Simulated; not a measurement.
Base system: ZrSe₂ in the CdI2 type structure (space group P-3m1, No. 164; a = 3.6599 Å, c = 5.8413 Å; layered, stacked along the Cartesian z axis; relaxed with 0.1 eV smearing). Axes: x lies along a and z along c of the hexagonal cell.

Computed with Kohn–Sham DFT with the PBEsol-D3(BJ) functional, run with PAW and 420 eV plane waves, no spin-orbit coupling.

Before the change:

- Shortest interatomic distance: 2.656 Å

One thing is altered: the cell is compressed by 5.22 % along x with no lateral relaxation; the atoms relax in the strained cell.

Predict the new largest internal atomic displacement, energy relative to the base, stress and shortest interatomic distance.

The largest internal atomic displacement comes out as 0.052 Å; the energy goes up by 24 meV/atom; the stress (xx, yy, zz, yz, xz, xy; compression positive) comes out as (6.6, 1.2, 1.1, -0.5, 0.0, 0.0) GPa; the shortest interatomic distance shrinks by 0.026 Å to 2.630 Å.

Stability against distortions was not tested. The final runs are not spin-polarised.
